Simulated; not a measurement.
Start of a relaxation of (AlP)5/(BeTe)7 zinc blende (110) superlattice on AlP:

```yaml
crystal:
  lattice:
    - [3.89517, 0.00000, 0.00000]
    - [0.00000, 5.50745, 0.00000]
    - [0.00000, 0.00000, 24.00195]
  atoms:
    - { symbol: Al, position: [0.00000, 0.00000, 0.00000] }
    - { symbol: P, position: [0.50000, 0.25000, 0.00000] }
    - { symbol: Al, position: [0.50000, 0.50000, 0.08114] }
    - { symbol: P, position: [0.00000, 0.75000, 0.08114] }
    - { symbol: Al, position: [0.00000, 0.00000, 0.16229] }
    - { symbol: P, position: [0.50000, 0.25000, 0.16229] }
    - { symbol: Al, position: [0.50000, 0.50000, 0.24343] }
    - { symbol: P, position: [0.00000, 0.75000, 0.24343] }
    - { symbol: Al, position: [0.00000, 0.00000, 0.32457] }
    - { symbol: P, position: [0.50000, 0.25000, 0.32457] }
    - { symbol: Be, position: [0.50000, 0.50000, 0.40759] }
    - { symbol: Te, position: [0.00000, 0.75000, 0.40759] }
    - { symbol: Be, position: [0.00000, 0.00000, 0.49249] }
    - { symbol: Te, position: [0.50000, 0.25000, 0.49249] }
    - { symbol: Be, position: [0.50000, 0.50000, 0.57739] }
    - { symbol: Te, position: [0.00000, 0.75000, 0.57739] }
    - { symbol: Be, position: [0.00000, 0.00000, 0.66229] }
    - { symbol: Te, position: [0.50000, 0.25000, 0.66229] }
    - { symbol: Be, position: [0.50000, 0.50000, 0.74718] }
    - { symbol: Te, position: [0.00000, 0.75000, 0.74718] }
    - { symbol: Be, position: [0.00000, 0.00000, 0.83208] }
    - { symbol: Te, position: [0.50000, 0.25000, 0.83208] }
    - { symbol: Be, position: [0.50000, 0.50000, 0.91698] }
    - { symbol: Te, position: [0.00000, 0.75000, 0.91698] }
```

Computed with PBE (plane waves to 420 eV, PAW). Spin–orbit coupling is left out. Its k-point mesh 6×5×1, Fermi–Dirac width 0.01 eV.

Held fixed: cell quantities a, b, angles; free forces relaxed under 0.02 eV/Å.

Question: What does it relax into, and how much energy is released?

Answer: The energy falls by 0.997 eV, and the end has space group Pmm2, which the start had and the run cannot lower.

```yaml
crystal:
  lattice:
    - [3.89517, 0.00000, 0.00000]
    - [0.00000, 5.50745, 0.00000]
    - [0.00000, 0.00000, 23.96352]
  atoms:
    - { symbol: Al, position: [0.00000, 0.02884, 0.00389] }
    - { symbol: P, position: [0.50000, 0.27119, 0.99751] }
    - { symbol: Al, position: [0.50000, 0.51433, 0.08007] }
    - { symbol: P, position: [0.00000, 0.76413, 0.08166] }
    - { symbol: Al, position: [0.00000, 0.01613, 0.16229] }
    - { symbol: P, position: [0.50000, 0.26653, 0.16229] }
    - { symbol: Al, position: [0.50000, 0.51433, 0.24450] }
    - { symbol: P, position: [0.00000, 0.76413, 0.24291] }
    - { symbol: Al, position: [0.00000, 0.02884, 0.32068] }
    - { symbol: P, position: [0.50000, 0.27119, 0.32706] }
    - { symbol: Be, position: [0.50000, 0.47594, 0.40339] }
    - { symbol: Te, position: [0.00000, 0.73699, 0.40994] }
    - { symbol: Be, position: [0.00000, 0.98630, 0.49373] }
    - { symbol: Te, position: [0.50000, 0.24198, 0.49168] }
    - { symbol: Be, position: [0.50000, 0.48487, 0.57704] }
    - { symbol: Te, position: [0.00000, 0.74077, 0.57782] }
    - { symbol: Be, position: [0.00000, 0.98546, 0.66229] }
    - { symbol: Te, position: [0.50000, 0.24119, 0.66229] }
    - { symbol: Be, position: [0.50000, 0.48487, 0.74753] }
    - { symbol: Te, position: [0.00000, 0.74077, 0.74675] }
    - { symbol: Be, position: [0.00000, 0.98630, 0.83084] }
    - { symbol: Te, position: [0.50000, 0.24198, 0.83289] }
    - { symbol: Be, position: [0.50000, 0.47594, 0.92119] }
    - { symbol: Te, position: [0.00000, 0.73699, 0.91464] }
```
